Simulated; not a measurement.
## (C)2/(BN)14 zinc blende (110) superlattice on C

A (110) superlattice of 2 layers of C and 14 of BN (both in the zinc blende type), in-plane lattice that of C; the cell holds C4B14N14.

The numbers are results of PBE (plane waves to 420 eV, PAW), not measurements. No spin–orbit coupling; PBE gaps are too small against experiment. Its k-point mesh 9×7×1, Fermi–Dirac width 0.01 eV.

The period is 20.56 Å and the in-plane lattice vector is 2.525 Å. The strain of bulk BN held on this lattice, in plane and along the normal is -1.47 %, then +0.34 % and the PBE gap of the superlattice over the mesh and listed points off it is 3.77 eV.

```
CELL_PARAMETERS angstrom
      2.52547     0.00000     0.00000
      0.00000     3.57155     0.00000
      0.00000     0.00000    20.55794
ATOMIC_POSITIONS crystal
  C  0.00000 0.98101 0.00010
  C  0.50000 0.22649 0.00065
  C  0.50000 0.48101 0.06088
  C  0.00000 0.72649 0.06032
  B  0.00000 0.99540 0.12362
  N  0.50000 0.25197 0.12367
  B  0.50000 0.50429 0.18639
  N  0.00000 0.75415 0.18689
  B  0.00000 0.00324 0.24910
  N  0.50000 0.25371 0.24886
  B  0.50000 0.50355 0.31153
  N  0.00000 0.75403 0.31164
  B  0.00000 0.00339 0.37414
  N  0.50000 0.25394 0.37409
  B  0.50000 0.50345 0.43666
  N  0.00000 0.75398 0.43668
  B  0.00000 0.00343 0.49922
  N  0.50000 0.25397 0.49921
  B  0.50000 0.50343 0.56175
  N  0.00000 0.75397 0.56177
  B  0.00000 0.00345 0.62432
  N  0.50000 0.25398 0.62429
  B  0.50000 0.50339 0.68683
  N  0.00000 0.75394 0.68689
  B  0.00000 0.00355 0.74945
  N  0.50000 0.25403 0.74933
  B  0.50000 0.50324 0.81187
  N  0.00000 0.75371 0.81211
  B  0.00000 0.00429 0.87458
  N  0.50000 0.25415 0.87409
  B  0.50000 0.49540 0.93735
  N  0.00000 0.75197 0.93731
```
